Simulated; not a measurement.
**Response to strain in MoS2**

Consider MoS2 in the 3R-MoS2 type structure (space group R3m, No. 160; layered, stacked along the Cartesian z axis).

```yaml
crystal:
  lattice:
    - [1.57655, 0.91022, 5.99710]
    - [-1.57655, 0.91022, 5.99710]
    - [0.00000, -1.82045, 5.99710]
  atoms:
    - { symbol: Mo, position: [0.00002, 0.00002, 0.00002] }
    - { symbol: S, position: [0.75355, 0.75355, 0.75355] }
    - { symbol: S, position: [0.57974, 0.57974, 0.57974] }
```

Cartesian axes are those of the cell as printed.

Strains are applied to the cell and any free atomic positions relax; under biaxial strain the out-of-plane vector relaxes too.

Computed with PBE-D3(BJ) (plane waves to 420 eV, PAW, spin-orbit coupling left out).

Candidates:
(a) uniaxial strain ε_zz = −0.23 %
(b) uniaxial strain ε_xx = +1.05 %
(c) biaxial strain −4.68 %, plane normal [001], relaxed out of plane
(d) uniaxial strain ε_zz = +5.87 %
(e) uniaxial strain ε_yy = +5.69 %

Notes on the quantities. energy relative to the base: free energy F.

Problem. Order them by energy relative to the base, lowest first.

Solution. (a) uniaxial strain ε_zz = −0.23 % (0.0 meV/atom), (b) uniaxial strain ε_xx = +1.05 % (+1.3 meV/atom), (d) uniaxial strain ε_zz = +5.87 % (+7.4 meV/atom), (e) uniaxial strain ε_yy = +5.69 % (+36 meV/atom), (c) biaxial strain −4.68 %, plane normal [001], relaxed out of plane (+73 meV/atom)

Stability against distortions was not tested.

The program is an electronic-structure code.
